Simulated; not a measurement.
graphite: the defect Cu interstitial

These are PBE-D3(BJ), PAW (plane waves to 420 eV) values and carry that method's errors. Details: 64-site cell (4×4×1, two layers thick, held at the host's lattice parameters, so the layers can't move apart freely around the Cu atom); 3×3×4 Γ-centred k-points; start: void with 7C nearest; no Hubbard U; energies good to tenths of an eV for this fixed cell, not for an isolated Cu atom in thick graphite; relaxed from one start, so a lower configuration may exist.

Neighbours after relaxation, in Å: of the Cu atom: C 1.97, C 2.01, C 2.03, C 2.19, C 2.19.

Formation energies E_f are those of the neutral cell. Chemical conditions: host crystal and elements as references (Δμ(Cu) = 0.00 eV; Cu taken from its element, since no compound that bounds it was computed at this level; only phases computed here count, gases as isolated molecules at 0 K). Reference phases: Cu: fcc Cu.

The name describes the start; the neighbours show where the atoms ended.

```csv
charge,moment (μB),point group,largest move off a lattice site (Å),"E_f, host crystal and elements as references (eV)"
0,not spin-polarised,Cs,0.21,2.95
```

Point groups are those of the whole cell at tolerances of 0.03 and 0.1 Å ("near" where only the looser one holds); none is given for unsettled states.
